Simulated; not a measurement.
## C on the 1x1 (111) surface of fcc Ni, ferromagnetic, one in a 1x1 cell, started at the site 'bridge Ni-Ni (span 2.5 Å)'

Computed with PBE (plane waves to 420 eV, PAW).

Model: slab of 4 Ni layers (5 atoms a cell with the C), 6.0 Å thick at the start under the adsorbate (thin: gaps and levels are the slab's own), 14x14x1 mesh, Fermi-Dirac 0.1 eV, dipole correction, 2 atoms held, the rest relaxed; symmetry of the start imposed; spin-polarised, no spin-orbit, no U, no dispersion correction. At the end it is bonded to 3 Ni. In PBE it is, or lies within 0.03 eV of, the lowest of the starts that converged.

```yaml
adsorption_energy_against_an_atom_of_graphite: 2.83 eV
work_function_of_the_top_face: 6.38 eV
change_of_the_work_function: 1.30 eV
change_of_the_step_from_the_bottom_to_the_top_vacuum_level_against_the_clean_slab: 1.31 eV
energy_released_by_relaxation: 0.65 eV
height of the binding atom over the mean of the host atoms within 0.3 Å of the top one: 1.164 Å
magnetic_moment_of_the_cell: 2.15 μB
distance_from_the_binding_atom_to_the_nearest_atom_of_each_of_the_top_three_host_layers: Ni at 1.85 Å, Ni at 3.62 Å, Ni at 5.35 Å
largest_move_of_a_host_atom: 0.15 Å
note: in the relaxation the adsorbate left its starting site by 0.7 Å
cost: very roughly 9 core-minutes
```

A negative adsorption energy means that the adsorbate is more stable on the surface than in its reference.
